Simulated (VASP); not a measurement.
# SrTe: transverse stress against strain

SrTe (rock salt, Fm-3m, 37.994 Å³/atom and stress up to 0.01 GPa in the relaxed cell, cube axes along x, y and z) under a strain ε along a cube axis (axis z), the other axes held. PBE in VASP (plane waves, PAW), 480 eV, 8×8×8 Γ-centred mesh, Gaussian smearing 0.05 eV; ions are relaxed, or left where forces stay under 0.02 eV/Å, within the symmetry of each cell. Stress is positive for a compressed cell.

Here s stands for strain and y for stress xx.

```csv
strain (%),stress xx (GPa)
-1.50,0.17
-1.00,0.12
-0.50,0.06
0.00,0.00
0.50,-0.05
1.00,-0.11
1.50,-0.16
3.00,?
```

### Question
Using a straight line, estimate the missing y at s = 3.00 from the other rows, showing the fit.

### Answer
Means: s 0, y 0.004. About the means, the sum of products is -0.78000 and the sum of squares of s is 7.0000; the slope is their ratio. Least squares gives y = 0.004 - 0.1114·s. Residuals (row less fit): -0.001, 0.005, 0.000, -0.004, 0.002, -0.003, 0.003; standard error 0.003 (degrees of freedom: 5). The slope gives the elastic constant C12 = 11.1 ± 0.1 GPa (± standard error of the fit, which holds the terms cut off). At the withheld row, y = 0.004 - 0.1114 × 3.0 = -0.330 GPa. The calculation gives -0.31 GPa, 0.020 GPa above the prediction (4.2 % of the range of y in the table). The row lies outside the fitted rows, so this is an extrapolation. The scatter of the fitted rows lies at the last printed digit.

Spin-orbit coupling is left out, which can shift these values for the heavy elements here. Rows are the converged runs of the series near zero and its far end, less any whose ions stayed unrelaxed beside relaxed ones; series whose fitted rows scatter by over a few per cent of the range, as at a crossing or softening among them, aren't shown in this form. Most that stay on the fit to the last digits aren't either.
